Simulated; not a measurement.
The starting structures come from a database of crystals and need not be the phases stable at ambient conditions.

By PBEsol, the system below comes out a metal.

Given:

```yaml
crystal:
  lattice:
    - [3.05745, 0.00000, 0.00000]
    - [-1.52873, 2.64783, 0.00000]
    - [0.00000, 0.00000, 13.68598]
  atoms:
    - { symbol: Ti, position: [0.33333, 0.66667, 0.08401] }
    - { symbol: Ti, position: [0.66667, 0.33333, 0.91599] }
    - { symbol: Ti, position: [0.66667, 0.33333, 0.58401] }
    - { symbol: Ti, position: [0.33333, 0.66667, 0.41599] }
    - { symbol: Al, position: [0.33333, 0.66667, 0.75000] }
    - { symbol: Al, position: [0.66667, 0.33333, 0.25000] }
    - { symbol: C, position: [0.00000, 0.00000, 0.00000] }
    - { symbol: C, position: [0.00000, 0.00000, 0.50000] }
```

Space group of this cell: P6_3/mmc. The cell is taken as given; by PBEsol its mean pressure is -3.3 GPa.

G/A is the ballistic (Sharvin) conductance per area of the perfect crystal, without scattering, averaged over 0.1 eV about the Fermi level on a 36 × 36 mesh across the current; differences in the last printed digit may come from the mesh. The current runs along the normal of the first two printed vectors, the (001) plane. All runs by the program, plane waves and PAW, without spin-orbit coupling; the base is PBEsol.

```csv
run,mean pressure (GPa),"G/A, both spins (10¹⁵ S/m²)"
base,-3.3,0.18
all lengths scaled by 0.98,7.6,___
"lengths across the current scaled by 0.98, ions clamped",3.6,___
"lengths along the current scaled by 1.03, ions clamped",-7.8,___
```

**Question.** What belongs in the gaps?

**Answer.** 
- all lengths scaled by 0.98, G/A, both spins (10¹⁵ S/m²): 0.20
- lengths across the current scaled by 0.98, ions clamped, G/A, both spins (10¹⁵ S/m²): 0.19
- lengths along the current scaled by 1.03, ions clamped, G/A, both spins (10¹⁵ S/m²): 0.20
